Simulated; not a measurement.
Base system: Se (space group P3_121, No. 152; made of chains).

```
CELL_PARAMETERS angstrom
      4.53455     0.00000     0.00000
     -2.26727     3.92703     0.00000
      0.00000     0.00000     5.04146
ATOMIC_POSITIONS crystal
  Se 0.21814 0.00000 0.83333
  Se 0.00000 0.21814 0.16667
  Se 0.78186 0.78186 0.50000
```

The other end (x = 1) is Te (space group P3_121, No. 152; made of chains): 35.12 Å³/atom, gap 0.23 eV.

Computed with PBE (PAW, spin-orbit coupling left out).

For the base:

| Item | Value |
|---|---|
| Band gap | 1.04 eV |
| Shortest interatomic distance | 4.535 bohr |

It is then changed as follows: a fraction x = 0.667 of the Se sites is given to Te, ordered in a cell of 6 atoms (starting symmetry P1) and fully relaxed.

Tabulated Pauling electronegativity and covalent radius: Se 2.55, 1.20 Å; Te 2.10, 1.38 Å.

Starting cell:

```yaml
crystal:
  lattice:
    - [-4.70322, 0.00000, 0.00000]
    - [0.00000, 0.00000, -5.22899]
    - [0.00000, -8.14622, 0.00000]
  atoms:
    - { symbol: Te, position: [0.78186, 0.16667, 0.00000] }
    - { symbol: Se, position: [0.28186, 0.16667, 0.50000] }
    - { symbol: Te, position: [0.10907, 0.83333, 0.89093] }
    - { symbol: Te, position: [0.60907, 0.83333, 0.39093] }
    - { symbol: Te, position: [0.60907, 0.50000, 0.60907] }
    - { symbol: Se, position: [0.10907, 0.50000, 0.10907] }
```

### Question
What happens to the band gap, shortest interatomic distance and deviation of the volume from the linear?

### Answer
The band gap drops by 0.65 eV, from 1.04 eV to 0.39 eV; the shortest interatomic distance increases by 0.462 bohr (4.535 bohr → 4.997 bohr); the deviation of the volume from the linear (Vegard-type) interpolation amounts to -1.6 %.

Each cell is one ordered arrangement of few atoms, which overstates ordering effects compared with a random alloy. With Te present, leaving out spin-orbit coupling can change the band edges. Stability against distortions was not tested. No dispersion term is included, though the crystal is made of layers, chains or molecules, so its spacings can come out too wide. A zero or small gap of Te can be the functional's error rather than a property of the material.
